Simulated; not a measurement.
## KNbO3, pressure series

Take KNbO3 (space group P4mm, No. 99; a = 3.992 Å, c = 4.229 Å) as the base.

Cell and atoms are relaxed at each pressure.

Levels (PAW, earlier PAW set): PBE (420 eV, without spin-orbit coupling); r2SCAN (500 eV, without spin-orbit coupling).

The base cell above is that of PBE; each level relaxes its own structures.

```json
[
 {"case": "pressure 1.8 GPa", "lattice parameter a, PBE": "3.988 Å", "lattice parameter a, r2SCAN": "3.967 Å"},
 {"case": "pressure 4.2 GPa", "lattice parameter a, PBE": "3.978 Å", "lattice parameter a, r2SCAN": "3.955 Å"},
 {"case": "pressure 9 GPa", "lattice parameter a, PBE": "3.953 Å", "lattice parameter a, r2SCAN": "3.931 Å"},
 {"case": "pressure 18 GPa", "lattice parameter a, PBE": "3.908 Å", "lattice parameter a, r2SCAN": "3.889 Å"},
 {"case": "pressure 30 GPa", "lattice parameter a, PBE": "3.853 Å", "lattice parameter a, r2SCAN": "3.837 Å"},
 {"case": "pressure 45 GPa", "lattice parameter a, PBE": "3.789 Å", "lattice parameter a, r2SCAN": "3.777 Å"},
 {"case": "pressure 60 GPa", "lattice parameter a, PBE": "3.727 Å", "lattice parameter a, r2SCAN": "3.718 Å"}
]
```

PBE lies above r2SCAN in every row, by 0.009 Å to 0.022 Å. They put the cases in the same order.

Load acts through the strain it causes; cell and atoms are relaxed under it. No phonon test of stability was made. Competing high-pressure phases were not computed. This is not the structure that KNbO3 has at room temperature and ambient pressure.
